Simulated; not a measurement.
A 64-atom cell of Be on the Ga site in zinc-blende GaN, charge −1, off equilibrium (a step of a relaxation). The numbers are results of PBE, PAW (plane waves to 420 eV), not measurements. 2×2×2 shifted k-points, no spin polarisation. The relaxation began from host sites, with small random moves. Other starts of this defect can end lower.

```
64
Lattice="9.097 0.000 0.000 0.000 0.000 -9.097 0.000 9.097 0.000" Properties=species:S:1:pos:R:3 pbc="T T T"
Be    -0.055    -0.003    -0.023
Ga     0.020     2.331    -2.269
Ga     2.296     2.317    -0.035
Ga     2.288     0.040    -2.317
N      1.104     3.408    -1.187
N      1.164     1.132    -3.465
N      3.453     1.176    -1.157
N      3.412     3.405    -3.405
Ga    -0.002     4.555    -0.006
Ga     0.043     6.842    -2.237
Ga     2.260     6.881    -0.006
Ga     2.280     4.553    -2.270
N      1.151     7.938    -1.191
N      1.137     5.687    -3.402
N      3.416     5.681    -1.131
N      3.408     7.961    -3.420
Ga    -0.004    -0.004    -4.556
Ga    -0.046     2.307    -6.802
Ga     2.272     2.281    -4.543
Ga     2.292    -0.007    -6.880
N      1.135     3.418    -5.681
N      1.137     1.177    -8.004
N      3.404     1.141    -5.689
N      3.412     3.408    -7.952
Ga     0.008     4.546    -4.553
Ga     0.003     6.828    -6.883
Ga     2.275     6.816    -4.555
Ga     2.279     4.551    -6.830
N      1.185     7.996    -5.688
N      1.126     5.635    -7.990
N      3.404     5.686    -5.691
N      3.389     7.922    -7.920
Ga     4.551     0.009    -0.001
Ga     4.545     2.266    -2.275
Ga     6.776     2.311    -0.005
Ga     6.860    -0.029    -2.311
N      5.689     3.404    -1.134
N      5.682     1.145    -3.412
N      7.911     1.130    -1.171
N      7.955     3.404    -3.413
Ga     4.551     4.554    -0.007
Ga     4.540     6.826    -2.272
Ga     6.828     6.830     0.059
Ga     6.817     4.544    -2.269
N      5.652     8.001    -1.165
N      5.690     5.680    -3.406
N      7.969     5.638    -1.172
N      8.013     7.985    -3.399
Ga     4.550     0.008    -4.545
Ga     4.541     2.279    -6.820
Ga     6.831     2.276    -4.546
Ga     6.793     0.029    -6.866
N      5.691     3.407    -5.679
N      5.671     1.195    -7.953
N      8.005     1.144    -5.725
N      7.952     3.447    -7.912
Ga     4.547     4.541    -4.545
Ga     4.554     6.828    -6.818
Ga     6.831     6.819    -4.550
Ga     6.816     4.549    -6.829
N      5.694     7.958    -5.684
N      5.679     5.689    -7.956
N      7.967     5.682    -5.682
N      8.018     7.971    -7.971
```

Task: Which atoms (counted from 1) feel the largest forces, and how much energy is released by the end of this relaxation?

Result: 
```csv
atom,Fx,Fy,Fz,size (eV/Å)
Ga2,-0.95,-1.85,-0.17,2.09
N13,-0.06,1.49,1.25,1.94
Ga18,1.40,-0.62,-1.03,1.85
Ga35,1.44,-0.80,-0.22,1.66
Ga20,-1.10,1.16,0.26,1.62
N39,1.12,-0.06,1.03,1.52
```
Relaxation lowers the energy by 1.42 eV.
